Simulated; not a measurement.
Consider this model of amorphous indium oxide (In28O42). The frame is taken from the quench, at a set temperature of 300 K (mean kinetic temperature of the stretch 342 K), run with the CHGNet potential and a short-range wall. O atoms were pushed apart under 1.9 Å during the dynamics, to hinder bonds among them. The volume is set by the preparation, not predicted. It is a model cell: composition and starting density were chosen by hand, and all elements were melted together. Levels lie close to the Fermi energy in this frame, and no moments were tried. The stretch lasted under a few ps.

```yaml
crystal:
  lattice:
    - [10.13652, 0.00000, 0.00000]
    - [0.00000, 10.13652, 0.00000]
    - [0.00000, 0.00000, 10.13652]
  atoms:
    - { symbol: In, position: [0.95233, 0.26029, 0.08291] }
    - { symbol: In, position: [0.56025, 0.28853, 0.07427] }
    - { symbol: In, position: [0.07472, 0.44675, 0.38041] }
    - { symbol: In, position: [0.81549, 0.53651, 0.17596] }
    - { symbol: In, position: [0.64142, 0.62625, 0.68783] }
    - { symbol: In, position: [0.36020, 0.25627, 0.40983] }
    - { symbol: In, position: [0.93022, 0.57923, 0.85443] }
    - { symbol: In, position: [0.34149, 0.54840, 0.57038] }
    - { symbol: In, position: [0.26512, 0.08314, 0.04806] }
    - { symbol: In, position: [0.81432, 0.26200, 0.78346] }
    - { symbol: In, position: [0.51333, 0.60152, 0.31172] }
    - { symbol: In, position: [0.36693, 0.95005, 0.68530] }
    - { symbol: In, position: [0.08989, 0.78531, 0.56910] }
    - { symbol: In, position: [0.22580, 0.69759, 0.90030] }
    - { symbol: In, position: [0.57542, 0.65876, 0.99405] }
    - { symbol: In, position: [0.93463, 0.86788, 0.04220] }
    - { symbol: In, position: [0.27728, 0.42036, 0.10651] }
    - { symbol: In, position: [0.81504, 0.87886, 0.72781] }
    - { symbol: In, position: [0.75610, 0.37090, 0.49009] }
    - { symbol: In, position: [0.49768, 0.34697, 0.75534] }
    - { symbol: In, position: [0.63535, 0.07964, 0.56598] }
    - { symbol: In, position: [0.57833, 0.99860, 0.93350] }
    - { symbol: In, position: [0.81649, 0.79551, 0.38685] }
    - { symbol: In, position: [0.03358, 0.12149, 0.54122] }
    - { symbol: In, position: [0.18812, 0.31954, 0.79795] }
    - { symbol: In, position: [0.46412, 0.95682, 0.28338] }
    - { symbol: In, position: [0.20611, 0.77289, 0.22194] }
    - { symbol: In, position: [0.76690, 0.09828, 0.26450] }
    - { symbol: O, position: [0.76041, 0.31185, 0.17800] }
    - { symbol: O, position: [0.34550, 0.45899, 0.34447] }
    - { symbol: O, position: [0.84541, 0.19318, 0.43381] }
    - { symbol: O, position: [0.38061, 0.34143, 0.92997] }
    - { symbol: O, position: [0.80079, 0.08711, 0.68461] }
    - { symbol: O, position: [0.49458, 0.55758, 0.81123] }
    - { symbol: O, position: [0.78400, 0.45220, 0.69451] }
    - { symbol: O, position: [0.14067, 0.51931, 0.83267] }
    - { symbol: O, position: [0.54357, 0.58070, 0.50799] }
    - { symbol: O, position: [0.52626, 0.83746, 0.06561] }
    - { symbol: O, position: [0.37971, 0.76129, 0.34115] }
    - { symbol: O, position: [0.93103, 0.66729, 0.06095] }
    - { symbol: O, position: [0.93988, 0.06682, 0.14613] }
    - { symbol: O, position: [0.66818, 0.96418, 0.38393] }
    - { symbol: O, position: [0.58731, 0.08834, 0.13916] }
    - { symbol: O, position: [0.70298, 0.69277, 0.25387] }
    - { symbol: O, position: [0.29274, 0.73570, 0.69760] }
    - { symbol: O, position: [0.57389, 0.94177, 0.70970] }
    - { symbol: O, position: [0.32694, 0.34560, 0.62985] }
    - { symbol: O, position: [0.73601, 0.67318, 0.86076] }
    - { symbol: O, position: [0.58330, 0.29755, 0.57424] }
    - { symbol: O, position: [0.02730, 0.23759, 0.71399] }
    - { symbol: O, position: [0.78817, 0.95282, 0.92461] }
    - { symbol: O, position: [0.36619, 0.01918, 0.88086] }
    - { symbol: O, position: [0.30202, 0.63070, 0.08128] }
    - { symbol: O, position: [0.18087, 0.98077, 0.60031] }
    - { symbol: O, position: [0.03389, 0.74601, 0.34519] }
    - { symbol: O, position: [0.59425, 0.50025, 0.12048] }
    - { symbol: O, position: [0.99467, 0.75695, 0.76112] }
    - { symbol: O, position: [0.43468, 0.07874, 0.47917] }
    - { symbol: O, position: [0.75857, 0.74560, 0.57808] }
    - { symbol: O, position: [0.60969, 0.20934, 0.88276] }
    - { symbol: O, position: [0.07836, 0.41522, 0.18205] }
    - { symbol: O, position: [0.93156, 0.93007, 0.52345] }
    - { symbol: O, position: [0.27041, 0.97914, 0.22216] }
    - { symbol: O, position: [0.89399, 0.38352, 0.92916] }
    - { symbol: O, position: [0.86606, 0.49871, 0.37254] }
    - { symbol: O, position: [0.13479, 0.56347, 0.52485] }
    - { symbol: O, position: [0.15018, 0.23340, 0.98516] }
    - { symbol: O, position: [0.37509, 0.25064, 0.18150] }
    - { symbol: O, position: [0.14837, 0.25153, 0.41999] }
    - { symbol: O, position: [0.14278, 0.85846, 0.02540] }
```

Calculation: PBE, scalar-relativistic without spin-orbit coupling (plane waves to 420 eV, PAW). Sampling: the zone centre alone; Fermi-Dirac width 0.02 eV; no spin polarisation. One k-point is coarse where levels lie close to the Fermi energy, as here: forces can move by some tenths of an eV/Å on a denser mesh.

Problem. What static pressure (without the ions' kinetic part) does the frame have on this sampling and cutoff?

Solution. -1.44 GPa

Problem. List the forces that the calculation returns.

Solution. 
```tsv
atom	Fx	Fy	Fz
In1	1.50	0.96	-0.02
In2	0.20	0.34	0.30
In3	-0.14	-0.65	-0.20
In4	0.09	-0.92	-0.19
In5	0.22	-0.74	-1.25
In6	-1.11	0.46	-0.07
In7	0.19	-0.68	-0.31
In8	-1.04	0.94	-0.13
In9	-0.07	-0.54	0.27
In10	0.81	0.26	0.42
In11	-0.42	0.40	-1.21
In12	-1.24	-0.58	-0.67
In13	0.29	-0.23	-0.02
In14	-0.35	0.21	-1.11
In15	-0.57	0.09	-0.70
In16	0.04	1.31	-0.32
In17	-0.77	-0.05	-0.05
In18	0.81	0.03	0.01
In19	0.61	1.11	0.26
In20	-0.04	0.23	1.24
In21	-0.31	0.32	-1.05
In22	0.09	-0.49	0.31
In23	0.87	0.25	1.23
In24	-0.33	-0.27	-0.17
In25	0.09	0.67	0.22
In26	0.84	-0.55	0.10
In27	-0.20	0.37	-0.22
In28	0.40	1.15	-1.00
O29	0.32	-0.52	-0.18
O30	0.45	0.45	0.29
O31	-0.21	0.18	0.26
O32	-0.23	0.11	0.09
O33	0.08	0.22	-0.05
O34	-0.30	-0.21	-0.16
O35	-0.10	-0.27	-0.93
O36	-0.50	0.36	0.60
O37	-0.54	-0.64	1.23
O38	-0.24	0.36	-0.38
O39	0.55	0.16	-0.03
O40	-0.18	-1.14	-0.14
O41	-0.62	-1.12	0.44
O42	-0.35	-0.48	-0.13
O43	0.18	-0.45	0.59
O44	-0.49	0.31	0.09
O45	0.15	0.47	-0.09
O46	-0.54	-0.43	0.50
O47	-0.07	0.07	0.61
O48	0.48	0.67	0.66
O49	0.53	-1.09	-0.80
O50	-0.91	-0.26	-0.53
O51	0.27	-0.26	-0.12
O52	0.50	0.14	0.21
O53	0.03	-0.48	0.27
O54	0.58	-0.65	0.20
O55	0.24	0.25	-0.17
O56	-0.46	-0.16	0.44
O57	-0.05	0.37	0.12
O58	0.46	-0.59	-0.32
O59	0.15	0.29	0.08
O60	0.93	0.67	-0.63
O61	-0.41	-0.08	-0.76
O62	0.19	-0.30	-0.13
O63	0.19	0.30	0.09
O64	-0.38	-0.07	0.56
O65	0.14	-0.24	0.70
O66	0.86	1.50	1.33
O67	-1.14	0.00	0.56
O68	0.19	-0.38	0.25
O69	-0.13	-0.11	0.07
O70	-0.06	-0.35	-0.36
```
(forces in eV/Å)
